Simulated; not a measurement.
**A computed series for SrCl2: response to strain**

The reference is SrCl2 in the fluorite structure (space group Fm-3m, No. 225; a = 6.908 Å). Axes: x, y, z lie along the cube axes.

Strains are applied to the cell and any free atomic positions relax; under biaxial strain the out-of-plane vector relaxes too.

Computed with PBEsol (plane waves to 420 eV, PAW, no spin-orbit coupling).

Notes on the quantities. in-plane stress: mean in-plane stress (compression positive).

| case | in-plane stress | gap character | band gap | ratio −ε⊥/ε∥ |
|---|---|---|---|---|
| base | – | – | 5.25 eV | – |
| biaxial strain −2.50 %, plane normal [001], relaxed out of plane | +2.2 GPa | indirect, X → M | 5.19 eV | 0.61 |
| biaxial strain −2.00 %, plane normal [001], relaxed out of plane | +1.8 GPa | indirect, X → M | 5.23 eV | 0.60 |
| biaxial strain −1.50 %, plane normal [001], relaxed out of plane | +1.3 GPa | indirect, X → Γ | 5.25 eV | 0.59 |
| biaxial strain −1.00 %, plane normal [001], relaxed out of plane | +0.8 GPa | indirect, X → Γ | 5.26 eV | 0.58 |
| biaxial strain +0.50 %, plane normal [001], relaxed out of plane | -0.4 GPa | indirect, M → Γ | 5.19 eV | – |
| biaxial strain +1.00 %, plane normal [001], relaxed out of plane | -0.8 GPa | indirect, M → Γ | 5.13 eV | 0.54 |
| biaxial strain +1.50 %, plane normal [001], relaxed out of plane | -1.2 GPa | indirect, M → Γ | 5.06 eV | 0.53 |
| biaxial strain +2.00 %, plane normal [001], relaxed out of plane | -1.5 GPa | indirect, M → Γ | 4.99 eV | 0.52 |
| biaxial strain +3.00 %, plane normal [001], relaxed out of plane | -2.2 GPa | indirect, M → Γ | 4.85 eV | 0.50 |

Stability against distortions was not tested. Labels are those of the standard path for the cell's own space group.

The program is an electronic-structure code.
